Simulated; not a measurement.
NH2 on the 1x1 (110) surface of rutile TiO2 (cut with top plane O), one in a 2x1 cell, energies for each (38.9 Å²). Energies are against NH3(g) − ½ H2(g), without zero-point or thermal terms; each row is named by its start. The Ti row starts over the sixfold Ti between two bridging O atoms; the open fivefold Ti, the usual binding site, isn't among the starts, and symmetry can hold a run away from a minimum.

Host crystal: rutile TiO2, with a band gap (PBE, scalar-relativistic without spin-orbit coupling).

Level of theory: PBE (plane waves to 420 eV, PAW).

Model: 51-atom slab, 12.7 Å thick at the start under the adsorbate, 4x3x1 mesh, Fermi-Dirac 0.01 eV, dipole correction, 24 atoms held, the rest relaxed; each run with such symmetry as its start has; spin-polarised, no spin-orbit, no U, no dispersion correction.

A negative adsorption energy means that the adsorbate is more stable on the surface than in its reference. Heights count from the host atoms within 0.3 Å of the top one. Moments of ungapped slabs depend on the mesh.

```tsv
starting site	E_ads (eV)	height (Å)	nearest host atom (Å)	bonded to	change of the vacuum step (eV)	lateral drift (Å)	moment (μB)
top O	?	?	O 1.37	O	-2.19	0.0	0.7
over Ti at depth 1.1 Å (the adsorbate is not bonded to the surface)	2.69	3.81	O 4.08	none within bonding distance	-1.53	0.0	1.0
over O at depth 1.2 Å	2.97	0.54	O 1.47	O	?	0.3	0.8
```

Problem. Fill in the missing entries.

Solution. 
- top O, E_ads (eV): 3.12
- top O, height (Å): 1.40
- over O at depth 1.2 Å, change of the vacuum step (eV): -1.07
